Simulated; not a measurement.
Consider the formation energy of K(TiS2)4 (P-3m1) from the elements. Reaction: 8 S (Fddd) + K (bcc) + 4 Ti (hcp) → K(TiS2)4 (P-3m1). A negative value means that the right-hand side lies lower. The value is per atom of the solid.

K(TiS2)4 (P-3m1), 13 atoms in the cell; this is a structure built by hand that this text hasn't matched to a measured one; spin state with PBE: run without spin, k-point mesh 6×6×4 on the run's own vectors.
```
CELL_PARAMETERS angstrom
      6.74927     0.00000     0.00000
     -3.37463     5.84504     0.00000
      0.00000     0.00000     7.80968
ATOMIC_POSITIONS crystal
  Ti 0.00000 0.00000 0.00000
  S  0.16747 0.33494 0.18425
  S  0.33333 0.66667 0.81579
  Ti 0.00000 0.50000 0.00000
  S  0.16747 0.83253 0.18425
  S  0.33494 0.16747 0.81575
  Ti 0.50000 0.50000 0.00000
  S  0.66506 0.83253 0.18425
  S  0.83253 0.16747 0.81575
  Ti 0.50000 0.00000 0.00000
  S  0.66667 0.33333 0.18421
  S  0.83253 0.66506 0.81575
  K  0.00000 0.00000 0.50000
```

S (Fddd), 32 atoms in the cell, k-point mesh 4×4×4 on the run's own vectors. Conventional cell: a = 10.3211 Å, b = 12.6924 Å, c = 24.3750 Å, α = 90.00°, β = 90.00°, γ = 90.00°.

K (bcc, Im-3m), 1 atom in the cell, k-point mesh 16×16×16 on the run's own vectors. Conventional cell: a = 5.1737 Å, b = 5.1737 Å, c = 5.1737 Å, α = 90.00°, β = 90.00°, γ = 90.00°.

Ti (hcp, P6₃/mmc), 2 atoms in the cell; spin state with PBE: run without spin, k-point mesh 24×24×14 on the run's own vectors. Conventional cell: a = b = 2.8870 Å, c = 4.5768 Å, α = β = 90.00°, γ = 120.00°.

Computed with an electronic-structure code (plane waves, PAW), the program's default PAW set, cutoff 420 eV. The structures are at rest with PBE+D3(BJ). Neutral cells; Fermi-Dirac smearing of at most 0.10 eV in the solids, energies taken to zero width. Larger cells are relaxed from a start prepared with the learned potential CHGNet, on a coarser mesh till forces fall under 0.03 eV/Å, which some starts already meet. No zero-point or thermal terms. No structure search was made; lower ones may exist.

What is the computed value (PBE+D3(BJ))?

-1.41 eV/atom, for 8 S (Fddd) + K (bcc) + 4 Ti (hcp) → K(TiS2)4 (P-3m1).

The program is a first-principles code.
